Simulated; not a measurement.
The reference is VPbO3 (space group P4mm, No. 99; a = 3.7982 Å, c = 5.0273 Å; ferromagnetic). Axes: x, y, z lie along a, b, c of the conventional cell.

(Cell as relaxed with PBE.)

Levels (PAW, earlier PAW set): PBE (420 eV, scalar-relativistic without spin-orbit coupling); PBEsol (420 eV, no spin-orbit coupling).

Each level relaxes its own structure.

| base | PBE | PBEsol |
|---|---|---|
| volume per atom | 14.51 Å³ | 13.32 Å³ |
| lattice parameter a | 3.798 Å | 3.752 Å |
| band gap | zero | zero |
| largest site moment | 0.68 μB | 0.67 μB |

It is then changed as follows: strain tensor (xx, yy, zz, yz, xz, xy) = (−0.02, −0.01, −0.23, +0.51, +0.40, +0.79) %; the atoms relax in the strained cell.

```csv
quantity,PBE,PBEsol
shortest interatomic distance,1.650 Å,1.660 Å
energy relative to the base (free energy F),+1.2 meV/atom,+1.3 meV/atom
"pressure (mean of the normal stresses, compression positive)",0.1 GPa,0.2 GPa
largest internal atomic displacement,0.016 Å,0.014 Å
magnetic state,ferromagnetic,ferromagnetic
```

PBE's shortest interatomic distance lies 0.010 Å below PBEsol's (0.6 %); the two agree on the magnetic state. Neither level is exact; PBEsol is the comparison here, not a measurement.

Other magnetic orders, which the real material may have, were not ruled out. Whether these cells are dynamically stable was not tested. No Hubbard U is applied, and correlation can decide whether such a compound is a metal.
